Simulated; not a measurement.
A bare Fe wire along [100], 9 atoms a period, relaxed period 2.655 Å, atoms relaxed at each strain.

| strain | energy (meV a period) | axial force (nN) |
|---|---|---|
| -0.015 | +15.5 | -1.25 |
| +0.015 | +14.9 | +1.16 |

Level of theory: PBE (plane waves to 420 eV, PAW). Mesh 1×1×22. Collinear spin, started with parallel moments, and moments remain. It repeats along c; a and b span vacuum. An idealised model, cut from the bulk lattice. Symmetry and one short period hold its shape; lower forms weren't sought. No Hubbard term is applied. Fermi–Dirac width 0.05 eV. Buckling under compression is shut out by symmetry and the short period. Energies are free energies at a Fermi–Dirac width of 0.05 eV, from the unstrained cell.

Largest distance between nuclei across the axis 5.7 Å.

**Question.** Work out the axial stiffness dF/dε in two ways, and what it means for a modulus.

**Answer.** From the forces: (+1.16 − (-1.25))/0.030 = 80.3 nN. From the energies: (E₊ + E₋)/(ε² c) = 0.0304 eV/(0.015² × 2.655 Å) = 50.89 eV/Å = 81.5 nN. The two agree to within 2 %. A modulus needs an area, which is a convention at this size: a disc as wide as the nuclei (5.7 Å) gives 315 GPa, one 2.5 Å wider 152 GPa.
